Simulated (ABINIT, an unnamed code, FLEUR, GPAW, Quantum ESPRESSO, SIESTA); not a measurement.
# Code comparison for CoGa (P1, 2 atoms in the cell)

Self-consistent single point.

```
CELL_PARAMETERS angstrom
      2.88000     0.00000     0.00000
      0.00000     2.88000     0.00000
      0.00000     0.00000     2.88000
ATOMIC_POSITIONS crystal
  Ga 0.49682 0.53231 0.48832
  Co 0.00318 0.96769 0.01168
```

All programs got the same cell, k-point mesh and kind of occupations (in the unnamed code's words: kpoints.mp_grid.grid = 9 9 9; scf.occupations.method = gaussian; scf.occupations.width = 0.0073 Ry); potentials, basis and cutoffs are each program's usual ones.

```json
[
 {"code": "Quantum ESPRESSO", "model": "PBE, PSlibrary PAW (PBE) pseudopotentials", "pressure (GPa)": "3.48", "largest force (eV/Å)": "1.288", "cutoff": "70 Ry"},
 {"code": "SIESTA", "model": "GGA PBE, numerical atomic orbitals DZP, PseudoDojo PBE standard norm-conserving potentials (rewritten from UPF to PSML)", "pressure (GPa)": "4.79", "largest force (eV/Å)": "1.347", "cutoff": "grid 350 Ry"},
 {"code": "unnamed code", "model": "PBE, PAW files", "pressure (GPa)": "3.38", "largest force (eV/Å)": "1.259", "cutoff": "default"},
 {"code": "GPAW", "model": "PBE, GPAW PAW datasets PBE (gpaw-data 1.0.1)", "pressure (GPa)": "5.39", "largest force (eV/Å)": "1.319", "cutoff": "800 eV"},
 {"code": "ABINIT", "model": "PBE, norm-conserving pseudopotentials (PseudoDojo nc-sr-05 PBE standard)", "pressure (GPa)": "3.78", "largest force (eV/Å)": "1.266", "cutoff": "48 Ha"},
 {"code": "FLEUR", "model": "PBE, all-electron FLAPW (FLEUR), scalar-relativistic valence", "pressure (GPa)": "–", "largest force (eV/Å)": "1.252", "cutoff": "Kmax 3.9 1/bohr"}
]
```

A dash marks a value that a program does not give, or that is left out as unsure.

The spread over the programs that give each value: pressure within 2.01 GPa; largest force within 0.095 eV/Å.

The starting cell has typed, rounded lattice constants, without a prior relaxation at this level. Its atoms were displaced at random from the sites of space group no. 221. On the unnamed code's run: Spin polarisation is off. In the base run, with a pressure of about 4 GPa the cell is away from its equilibrium volume at this level. In the base run, forces exceed 1 eV/Å.

Why do the programs differ, and what cannot be compared?

Differences of this kind can come from the potentials, where these differ, and from what each basis and cutoff leave unconverged. The valence holds different numbers of electrons (Quantum ESPRESSO 22, SIESTA 30, the unnamed code 30, GPAW 12, ABINIT 30, FLEUR 28). The zero of total energies and Fermi levels follows the potentials and each program's conventions, so they are not compared here. SIESTA uses small atom-centred bases, whose incompleteness enters pressures, forces and empty levels differently from a plane-wave cutoff. FLEUR treats all electrons, but the usual bases taken here (sphere radii, linearisation, local orbitals, empty states) were not tested for convergence, so the values are no reference for the others. The unnamed code's pressure is given at a fixed set of plane waves, as the other plane-wave codes print theirs; with its correction for the finite basis it is 3.51 GPa. The unnamed code's smearing width was typed in Ry to four decimals, so it matches the others to a few per cent. In the pressure, SIESTA (by 1.16) and GPAW (by 1.76) lie more than 1 GPa from the median of the plane-wave programs.

Left out of this page: CP2K (unsound by tests on forces, stress, charge or solver warnings); Elk (not drawn, or without a comparable value).

Keys are those of the unnamed code.
